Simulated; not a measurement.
## Na3Sb: response to strain

Take Na$_{3}$Sb (space group P6_3/mmc, No. 194; a = 5.312 Å, c = 9.453 Å) as the base. Axes: x lies along a and z along c of the hexagonal cell.

Strains are applied to the cell and any free atomic positions relax.

The values are results of plane-wave PAW DFT at the PBEsol level (unnamed code 420 eV), spin-orbit coupling left out, not measurements.

```csv
variant,band gap,volume per atom,electron mass
base,0.43 eV,28.88 Å³,"0.076 mₑ along c, 0.061 mₑ across (at Γ)"
uniaxial strain ε_zz = −3.00 %,0.55 eV,28.01 Å³,"0.079 mₑ along z, 0.071 mₑ across (at Γ)"
uniaxial strain ε_zz = −2.25 %,[?],28.23 Å³,[?]
uniaxial strain ε_zz = −1.50 %,0.49 eV,28.44 Å³,"0.077 mₑ along z, 0.066 mₑ across (at Γ)"
uniaxial strain ε_zz = −0.75 %,0.46 eV,28.66 Å³,"0.077 mₑ along z, 0.064 mₑ across (at Γ)"
```

What belongs in the blanks?


- uniaxial strain ε_zz = −2.25 %, band gap: 0.52 eV
- uniaxial strain ε_zz = −2.25 %, electron mass: 0.078 mₑ along z, 0.068 mₑ across (at Γ)

Spin-orbit coupling, missing from the scalar runs, can matter with Sb. Masses are band curvatures over ±0.01 Å⁻¹ around the edge. Stability against distortions was not tested.
